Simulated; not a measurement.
# Stackings of GaN-ML on TaS2

Shifts are of the upper layer in fractions of its own cell; each row is held in its registry by symmetry or ends near it. The vacuum step is the top level less the bottom one. Sheets (TaS2 trigonal-prismatic (1H); GaN-ML a predicted or substrate-bound sheet, here free; layers strained to one cell).

Values marked by level come from PBE+D3(BJ) (plane waves to 420 eV, PAW); PBE (plane waves to 420 eV, PAW); r2SCAN (plane waves to 500 eV, PAW). Geometries and values that name no level are of the first. No spin–orbit coupling; the runs are not spin-polarised. A dipole correction is on.

| registry and contact | space group | spacing (Å) | energy over the lowest (meV/Å²) | vacuum step (eV) |
|---|---|---|---|---|
| antiparallel, no shift; facing Ga atop S | P3m1 | 2.88 | 3.5 | -0.28 |
| antiparallel, shifted by (1/3,2/3); facing N atop S | P3m1 | 3.48 | 16.4 | -0.65 |
| antiparallel, shifted by (2/3,1/3); facing atoms over hollows or bridges | P3m1 | 2.93 | 6.9 | -0.62 |
| parallel, no shift; facing N atop S | P3m1 | 3.48 | 16.2 | -0.63 |
| parallel, shifted by (1/3,2/3); facing Ga atop S | P3m1 | 2.78 | 0.0 | -0.35 |
| parallel, shifted by (2/3,1/3); facing atoms over hollows or bridges | P3m1 | 3.06 | 9.4 | -0.52 |
